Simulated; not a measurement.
Consider a (111) superlattice of 4 double layers of MgS and 5 of HgS (both in the zinc blende type), in-plane lattice that of HgS; the cell holds Mg4S9Hg5 (MgS and HgS held in this type, which need not be the stable form).

The numbers are results of PBE (plane waves to 420 eV, PAW), not measurements. Spin–orbit coupling is left out; with elements this heavy it can move edges by tenths of an eV. Its k-point mesh 9×9×1, Fermi–Dirac width 0.01 eV.

Q: Predict its period and gap.

A: 
- period = 29.91 Å
- in-plane lattice vector = 4.237 Å
- strain of bulk MgS held on this lattice, in plane and along the normal = +5.15 %, then -3.73 %
- PBE gap of the superlattice over the mesh and listed points off it = 0.11 eV
